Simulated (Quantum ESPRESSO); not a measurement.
Several settings converged on a (001) slab of MoS2 (cut from a parent of space group no. 194; 6 atoms in the cell)

```xyz
6
Lattice="3.1442 0.0000 0.0000 -1.5721 2.7230 0.0000 0.0000 0.0000 23.2767" Properties=species:S:1:pos:R:3 pbc="T T T"
Mo     1.5721     0.9077    14.6980
Mo     0.0000     1.8153     8.5787
S      1.5721     0.9077    10.1575
S      0.0000     1.8153    16.2767
S      0.0000     1.8153    13.1192
S      1.5721     0.9077     7.0000
```

Base method: PBE, PseudoDojo stringent norm-conserving (PBE) pseudopotentials (plane waves; Quantum ESPRESSO 7.5).

Base settings: ecutwfc = 80 Ry; occupations = smearing; smearing = fd; degauss = 0.000734986 Ry; mixing_mode = local-TF; potentials = {Mo: Mo.upf, S: S.upf}; K_POINTS = automatic 4 4 1 0 0 0; conv_thr = 1e-11 Ry; mixing_beta = 0.2.

The count of work is k-points × plane waves × bands × iterations; it is no time. Core times come from one kind of shared machine, to one figure; runs under 30 s give none.

**The vacuum**

At 3.0 Å the gap to the next image is about that between the layers, so the cell is nearly the bulk crystal. One k-point across the layers is then too few, and that step's differences mix the images' interaction with a mesh error.

The mesh stays at the base's, so the ladder's end is converged at best in this setting alone.

Only quantities that move along the ladder and can be compared are tabulated.

| vacuum between outermost atoms (Å) | free energy less the last step's (meV/atom) | largest difference of a force vector from the last step's (eV/Å) | count of work / last | core time / last (rough) |
|---|---|---|---|---|
| 3.0 | 14.11 | 0.153 | 0.22 | 0.1 |
| 5.0 | 0.00 | 0.001 | 0.23 | 0.2 |
| 7.0 | 0.00 | 0.000 | 0.26 | 0.2 |
| 14.0 | 0.00 | 0.000 | 0.54 | 0.4 |
| 30.0 | 0.00 | 0.000 | 1.0 | 1 |

Smallest vacuum between outermost atoms (Å) that holds the free energy within 2 meV/atom of the last step, with all finer ones: 5.0, at 0.23 of the last step's count of work and about 0.2 of the last step's time; the step before is off by 14 meV/atom.

Smallest vacuum between outermost atoms (Å) that holds the forces within 0.02 eV/Å of the last step, with all finer ones: 5.0, at 0.23 of the last step's count of work and about 0.2 of the last step's time; the step before is off by 0.15 eV/Å.

**The k-point mesh**

Only quantities that move along the ladder and can be compared are tabulated.

```csv
K_POINTS,free energy less the last step's (meV/atom),largest difference of a force vector from the last step's (eV/Å),count of work / last,core time / last (rough)
automatic 2 2 1 0 0 0,269.66,0.494,0.11,0.1
automatic 4 4 1 0 0 0,-19.14,0.046,0.26,0.3
automatic 5 5 1 0 0 0,0.19,0.009,0.25,0.3
automatic 12 12 1 0 0 0,0.00,0.000,1.0,1
```

Coarsest K_POINTS that holds the forces within 0.02 eV/Å of the last step, with all finer ones: automatic 5 5 1 0 0 0, at 0.25 of the last step's count of work and about 0.3 of the last step's time; the step before is off by 0.046 eV/Å.

Coarsest K_POINTS that holds the free energy within 0.5 meV/atom of the last step, with all finer ones: automatic 5 5 1 0 0 0, at 0.25 of the last step's count of work and about 0.3 of the last step's time; the step before is off by 19 meV/atom.

**The plane-wave cutoff**

The last step's core time is far longer than its count of work suggests, as can happen on a shared machine, so the count is the better guide to cost here.

The mesh stays at the base's, so the ladder's end is converged at best in this setting alone.

Only quantities that move along the ladder and can be compared are tabulated.

| ecutwfc | free energy less the last step's (meV/atom) | largest difference of a force vector from the last step's (eV/Å) | count of work / last | core time / last (rough) |
|---|---|---|---|---|
| 40 Ry | 702.91 | 0.021 | 0.21 | 0.07 |
| 48 Ry | 220.83 | 0.005 | 0.26 | 0.1 |
| 56 Ry | 57.10 | 0.002 | 0.31 | 0.1 |
| 80 Ry | 0.37 | 0.000 | 0.62 | 0.2 |
| 120 Ry | 0.00 | 0.000 | 1.0 | 1 |

Coarsest ecutwfc that holds the free energy within 1 meV/atom of the last step, with all finer ones: 80 Ry, at 0.62 of the last step's count of work; the step before is off by 57 meV/atom.

Coarsest ecutwfc that holds the forces within 0.01 eV/Å of the last step, with all finer ones: 48 Ry, at 0.26 of the last step's count of work; the step before is off by 0.021 eV/Å.

On the base run: the starting cell has typed, rounded lattice constants, without a prior relaxation at this level. The slab is cut from that crystal, and its faces are unrelaxed. Its lattice was rescaled by up to half a per cent. Spin polarisation is off.
